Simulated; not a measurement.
```
Zn11Se13
1.0
    0.00000     5.63351     5.63351
    5.63351    -5.63351     5.63351
    5.63351     5.63351     0.00000
Se Zn
13 11
Cartesian
  4.26677   4.12946   4.26677
  1.50406   1.36674   4.26677
  6.97026   4.29677   6.97026
  4.27734   1.35618   7.08050
  9.72144   4.05100   9.72144
  7.21603   1.54559   9.72144
  4.26677   7.00026   7.13757
  1.42429   4.20923   7.05780
  7.08050   1.35618   4.27734
  4.27734  -1.44699   4.27734
  9.72144   1.54559   7.21603
  7.06501  -1.43149   7.06501
 -0.48184   0.48184  -0.48184
  2.88085   2.75267   0.15587
  2.82888  -0.13122   2.82888
  5.76473   2.80464   2.82888
  5.65139  -0.01788   5.65139
  8.39638   2.87065   5.63697
  0.15587   2.75267   2.88085
  2.88085   5.47764   2.88085
  2.82888   2.80464   5.76473
  5.57324   5.69379   5.57324
  5.63697   2.87065   8.39638
  8.39638   5.63006   8.39638
```

Spin-polarised, with starting moments of sign Se0 Se0 Se0 Se0 Se+ Se+ Se0 Se+ Se0 Se0 Se+ Se0 Se+ Zn0 Zn0 Zn0 Zn0 Zn0 Zn0 Zn0 Zn0 Zn0 Zn0 Zn0.

All numbers come from PBEsol/PAW, no SOC. Γ-centred 4×3×4 mesh, Fermi–Dirac width 0.01 eV.

Predict the pressure and gap of the supercell.

The pressure is 1.4 GPa and the gap of the supercell is 0.85 eV.

In so small a cell the defect repeats every few ångströms: this is an ordered compound, not a dilute defect. The antisite Se started on the Zn site and moved off it along a threefold axis. The cell kept its starting space group (P3m1), so lower-symmetry distortions were not tried and it may sit on a saddle. Seeded moments were not kept for Se on a Zn site (antisite). The cell was made from ZnSe in the zinc blende structure (space group F-43m, No. 216) by this change: Se on a Zn site (antisite). The defect cell is spin-polarised and ends with 0.0 μB.
